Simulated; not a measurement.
Troubleshooting the program: a failed run on a (001) slab of Mg (cut from a parent of space group no. 194; 4 atoms in the cell). The aim is a self-consistent single point with DFT, PBE, plane waves, PAW files.

Cell that was meant: a = 3.2534 Å, b = 3.2534 Å, c = 19.7392 Å, α = 90.00°, β = 90.00°, γ = 120.00°.

Part of the input:

Input:
```yaml
# Mg5
crystal:
  lattice:
    - [3.25339200, 0.00000000, 0.00000000]
    - [-1.62669600, 2.81751900, 0.00000000]
    - [0.00000000, 0.00000000, 19.73920000]
  atoms:
    - { symbol: Mg, position_ang: [0.00000000, 0.00000000, 13.73919381] }
    - { symbol: Mg, position_ang: [0.00000000, 0.00000000, 8.57970250] }
    - { symbol: Mg, position_ang: [-0.00000163, 1.87834694, 6.00000619] }
    - { symbol: Mg, position_ang: [1.62669763, 0.93917206, 11.15939881] }
    - { symbol: Mg, position_ang: [-0.02834518, -0.12338197, 13.89402810] }
basis:
  ecutwfc: 420.0
kpoints:
```

Output (repeated stretches shortened):

```
SCF iter   1: F=—  HF=-5644.730902 eV  |F-HF|=—  |Δ(HF+E_count)|=         —  Δρ=1.63e-1  dr2=1.30e2  ethr=3.10e-3  ⟨swp⟩=25.5  Hψ=14178  notcnv=0  defer=4
all-band conjugate gradients solve this SCF's bands
preconditioner: auto → LDOS
SCF iter   2: F=—  HF=-5638.605083 eV  |F-HF|=—  |Δ(HF+E_count)|=    6.13e0  Δρ=1.60e-1  dr2=5.70e1  ethr=3.10e-3  ⟨swp⟩=9.0  Hψ=7179  notcnv=0  defer=8
   [... lines left out ...]
SCF iter  16: F=—  HF=-5631.854292 eV  |F-HF|=—  |Δ(HF+E_count)|=   1.89e-5  Δρ=3.89e-5  dr2=4.24e-6  ethr=6.28e-8  ⟨swp⟩=3.5  Hψ=2818  notcnv=0
SCF iter  17: F=—  HF=-5631.854292 eV  |F-HF|=—  |Δ(HF+E_count)|=   1.69e-7  Δρ=1.47e-5  dr2=3.76e-7  ethr=8.48e-9  ⟨swp⟩=3.1  Hψ=2604  notcnv=0
SCF iter  18: F=-5631.854292 eV  HF=-5631.854292 eV  |F-HF|=3.02e-8  |Δ(HF+E_count)|=   2.52e-7  Δρ=5.71e-6  dr2=4.04e-8  ethr=2.00e-10  ⟨swp⟩=20.0  Hψ=16881  notcnv=0
Error: refused after 18 iterations: one_centre_occupation = 4.46e0 (threshold 2.00e0); read on the Mg atom at site 4 (counted from 0), in its partial waves of l = 1. The loop had accepted its state. The figure is how many electrons the atom's PAW partial-wave expansion lays in one spin orbital inside its sphere. Of a state that the partial waves describe, at an atom whose sphere does not reach far into another's, it is at most what a level can hold: about one, and more with the corrected tetrahedra; the threshold leaves room over one. Most likely the run has filled a ghost state, a level that the dataset's projectors bind and the atom lacks (a dataset that is sound under one [...]
```

Q: What is wrong, and how is it fixed?

A: The fault is one atom entered twice. Two nuclei at or near one point give a huge ion-ion repulsion and overlapping cores, and the electron count is too high as well. To fix it, remove the duplicate atom. The run ended without a result after 18 iterations.

The sound input it was made from differs as follows (other fixes are possible):
```diff
-# Mg5
+# Mg
-    - { symbol: Mg, position_ang: [-0.02834518, -0.12338197, 13.89402810] }
```

With that input, the run converged in 7 iterations: free energy E − TS (on the zero of these files) -7694.5260 eV; Fermi level (on the code's own zero) 1.09 eV; pressure averaged over the cell with its vacuum -0.92 GPa; largest force (vector length) 0.083 eV/Å (DFT, PBE, plane waves, PAW files).

On the sound input: the starting cell comes from a database of computed structures (which also holds hypothetical and non-ambient phases and stackings), without a prior relaxation at this level. The slab is cut from that crystal, and its faces are unrelaxed. Its layers are stacked as in double hcp, not as in the hcp of ordinary magnesium. Its lattice was rescaled in the plane by a random factor within 2.5 % of one. The two faces of this cut differ, and no dipole correction was used.
